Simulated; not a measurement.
Take BN in the h-BN type structure (space group P6_3/mmc, No. 194; a = 2.5005 Å, c = 6.4117 Å; layered, stacked along the Cartesian z axis) as the base.

It is then changed as follows: a free-standing slab of 2 layers (4 atoms, 2 a layer) is cut normal to the stacking axis, with 15 Å of vacuum and the in-plane cell relaxed.

Levels (PAW): PBEsol-D3(BJ) (420 eV, no SOC); r2SCAN (500 eV, scalar-relativistic without spin-orbit coupling).

The geometry is relaxed with PBEsol-D3(BJ).

* **PBEsol-D3(BJ) lowest conduction level above the VBM at special points**: M 4.37 eV; K 4.67 eV; Γ 4.88 eV
* **PBEsol-D3(BJ) smallest direct gap**: 4.64 eV
* **PBEsol-D3(BJ) gap character**: indirect, K–Γ (5 % along) → M

Question: What does r2SCAN give at this geometry for the lowest conduction level above the VBM at special points, smallest direct gap and gap character?

Answer: The lowest conduction level above the VBM at special points changes from M 4.37 eV; K 4.67 eV; Γ 4.88 eV to M 5.04 eV; K 5.39 eV; Γ 5.36 eV; the smallest direct gap increases by 0.716 eV to 5.35 eV; the gap character remains indirect, K–Γ (5 % along) → M.

Single points use the geometry relaxed with PBEsol-D3(BJ). No phonon test of stability was made. Labels are those of the standard path for the cell's own space group.
